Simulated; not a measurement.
We look at the energy of configuration A over configuration B. The value is E(A) − E(B).

Cell A: a slab of composition Ta14Fe2 built on Ta (bcc, Im-3m) (110), with 13 atoms on that crystal's sites, 16 atoms, rectangular cell of 3.32 × 4.70 Å (15.6 Å²), symmetry Pmm2 within 0.02 Å, 15.7 Å thick under 16 Å of vacuum, in-plane vectors held at the crystal's; planes from bottom to top: Ta2 × 6 | TaFe × 2, its two faces unlike (dipole correction applied); foreign atoms: Fe bound to 4 Ta at 2.46–2.70 Å; Fe bound to 2 Ta at 2.49 Å; spin state with PBE: parallel moments, net moment 1.8 μB a cell, k-point mesh 14×10×1.
```
CELL_PARAMETERS angstrom
      3.32027     0.00000     0.00000
      0.00000     4.69557     0.00000
      0.00000     0.00000    32.12930
ATOMIC_POSITIONS crystal
  Ta 0.00000 0.00000 0.25394
  Ta 0.50000 0.50000 0.25391
  Ta 0.50000 0.00000 0.32384
  Ta 0.00000 0.50000 0.32378
  Ta 0.00000 0.00000 0.39684
  Ta 0.50000 0.50000 0.39693
  Ta 0.50000 0.00000 0.46977
  Ta 0.00000 0.50000 0.47023
  Ta 0.00000 0.00000 0.54337
  Ta 0.50000 0.50000 0.54298
  Ta 0.50000 0.00000 0.61723
  Ta 0.00000 0.50000 0.61391
  Fe 0.00000 0.00000 0.68342
  Ta 0.50000 0.50000 0.68451
  Ta 0.50000 0.00000 0.73995
  Fe 0.00000 0.50000 0.74239
```

Cell B: a slab of Ta (bcc, Im-3m) cut along (110), 16 atoms, rectangular cell of 3.32 × 4.70 Å (15.6 Å²), symmetry Cmm2 within 0.02 Å, 15.9 Å thick under 16 Å of vacuum, in-plane vectors held at the crystal's; planes from bottom to top: Ta2 × 7 | Fe2, its two faces unlike (dipole correction applied); added, foreign or displaced atoms, above the top plane: two times Fe bound to 2 Ta at 2.51 Å; spin state with PBE: parallel moments, net moment 4.3 μB a cell, k-point mesh 14×10×1.
```xyz
16
Lattice="3.3203 0.0000 0.0000 0.0000 4.6956 0.0000 0.0000 0.0000 32.1293" Properties=species:S:1:pos:R:3 pbc="T T T"
Ta     0.0000     0.0000     8.1084
Ta     1.6601     2.3478     8.1084
Ta     1.6601     0.0000    10.3540
Ta     0.0000     2.3478    10.3540
Ta     0.0000     0.0000    12.7012
Ta     1.6601     2.3478    12.7012
Ta     1.6601     0.0000    15.0493
Ta     0.0000     2.3478    15.0493
Ta     0.0000     0.0000    17.4005
Ta     1.6601     2.3478    17.4005
Ta     1.6601     0.0000    19.7339
Ta     0.0000     2.3478    19.7339
Ta     0.0000     0.0000    22.1013
Ta     1.6601     2.3478    22.1013
Fe     1.6601     0.0000    23.9844
Fe     0.0000     2.3478    23.9844
```

Computed with an electronic-structure code (plane waves, PAW), the program's default PAW set, cutoff 420 eV. The structures are at rest with PBE, within the held lattices; other levels are single points on them. Neutral cells; Fermi-Dirac smearing of at most 0.10 eV in the solids, energies taken to zero width. The lattices are those relaxed with PBE or held as stated, so at other levels the solids can be strained, which adds to the spread. A dispersion term (D3(BJ), or D4 for r2SCAN) was computed beside these levels and is taken off wherever the name lacks it. The PAW files were made for PBE and serve at the other functionals too. Space groups of crystals are read within 0.01 Å. Nuclei at rest; no vibrational terms. No structure search was made; lower ones may exist. The runs are scalar-relativistic, without spin-orbit coupling. Spin states are those reached from the starting moments, not proven ground states. No correction for cell size. Cell A has symmetry Pmm2 within 0.02 Å and got no random move, so less symmetric positions, which may lie lower, weren't tried. Cell B has symmetry Cmm2 within 0.02 Å and got no random move, so less symmetric positions, which may lie lower, weren't tried.

Levels: PBE, PBE+D3(BJ), RPBE.

Question: Say for each level which of the two is the more stable.

Answer: A: PBE (-0.26), RPBE (-0.14); B: PBE+D3(BJ) (0.11) (values in eV; within 0.05 eV of zero counts as too close to call). The levels shown span 0.37 eV, from PBE (-0.26) to PBE+D3(BJ) (0.11). They disagree on the sign.

The program is a code for electronic structure.
